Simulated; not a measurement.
**NH2 on the 1x1 (111) surface of fcc Ni, ferromagnetic, one in a 2x2 cell, started at the site 'hollow Ni-Ni-Ni over Ni at depth 4.0 Å'**

Computed with PBE (plane waves to 420 eV, PAW).

Slab: 19 atoms, 6.0 Å thick at the start under the adsorbate (thin: gaps and levels are the slab's own); k 7x7x1, smearing 0.1 eV, dipole-corrected; 8 atoms held, the rest relaxed; held to the start's symmetry, so lower structures may exist; spin-polarised, no spin-orbit, no U, no dispersion correction. At the end it is bonded to 3 Ni. In PBE this state lies 0.21 eV over the lowest of the starts that converged ('bridge Ni-Ni (span 2.5 Å)').

```yaml
adsorption energy against NH3(g) − ½ H2(g): 0.13 eV
work_function_of_the_top_face: 3.17 eV
change_of_the_work_function: -1.90 eV
change_of_the_step_from_the_bottom_to_the_top_vacuum_level_against_the_clean_slab: -1.89 eV
energy_released_by_relaxation: 0.21 eV
height of the binding atom over the mean of the host atoms within 0.3 Å of the top one: 2.788 bohr
magnetic_moment_of_the_cell: 10.32 μB
nearest_host_atoms_of_the_binding_atom: Ni at 1.91 Å, Ni at 2.12 Å, Ni at 2.12 Å
largest_move_of_a_host_atom: 0.10 Å
cost: about 30 core-minutes (a rough figure)
```

A negative adsorption energy means that the adsorbate is more stable on the surface than in its reference.
